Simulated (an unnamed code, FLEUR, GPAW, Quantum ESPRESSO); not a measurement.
## Code comparison for Zn3Ag (P-6m2, 4 atoms in the cell)

Self-consistent single point.

```
CELL_PARAMETERS angstrom
      2.87804     0.00000     0.00000
     -1.43902     2.49246     0.00000
      0.00000     0.00000     8.65170
ATOMIC_POSITIONS crystal
  Zn 0.66667 0.33333 0.50000
  Zn 0.33333 0.66667 0.25680
  Zn 0.33333 0.66667 0.74320
  Ag 0.66667 0.33333 0.00000
```

Shared settings, as the unnamed code writes them: kpoints.mp_grid.grid = 6 6 2; scf.occupations.method = fermi_dirac; scf.occupations.width = 0.05 eV. Potentials and cutoffs stand in the table.

| code | model | pressure (GPa) | largest force (eV/Å) | cutoff |
|---|---|---|---|---|
| unnamed code | PBEsol, PAW files made with PBE | -5.25 | 0.049 | default |
| GPAW | PBEsol, GPAW PAW datasets PBEsol (made by gpaw-setup) | -5.26 | 0.048 | 850 eV |
| FLEUR | PBEsol, all-electron FLAPW (FLEUR), scalar-relativistic valence | – | 0.049 | Kmax 4.2 1/bohr |
| Quantum ESPRESSO | PBEsol, PSlibrary ultrasoft (PBE) pseudopotentials | -7.36 | 0.067 | 50 Ry |

A dash marks a value that a program does not give, or that is left out as unsure.

The spread over the programs that give each value: pressure within 2.11 GPa; largest force within 0.019 eV/Å.

FLEUR treats all electrons, but the usual bases taken here (sphere radii, linearisation, local orbitals, empty states) were not tested for convergence, so the values are no reference for the others. The unnamed code's pressure is given at a fixed set of plane waves, as the other plane-wave codes print theirs; with its correction for the finite basis it is -5.14 GPa. In the pressure, Quantum ESPRESSO (by 2.10) lies more than 1 GPa from the median of the plane-wave programs. It was run at one cutoff only, so this offset may come from its finite basis as well as from its pseudopotentials, and is no sign of a fault in the program.

On the base mesh (13 13 4) the same programs gave: the unnamed code pressure -4.72 GPa; Quantum ESPRESSO pressure -6.84 GPa; GPAW pressure -4.73 GPa.

The mesh still matters here, most of all for the force: the unnamed code's largest force is 0.149 eV/Å on the base mesh, against 0.049 eV/Å in the table. The table compares the programs at equal k-meshes and smearing, and its forces are not converged values.

The starting cell comes from a database of computed structures (which also holds hypothetical and non-ambient phases and stackings), without a prior relaxation at this level. Its lattice was rescaled by a random factor within 2.5 % of one.

Left out of this page: Elk (not drawn, or without a comparable value).

Keys are those of the unnamed code.
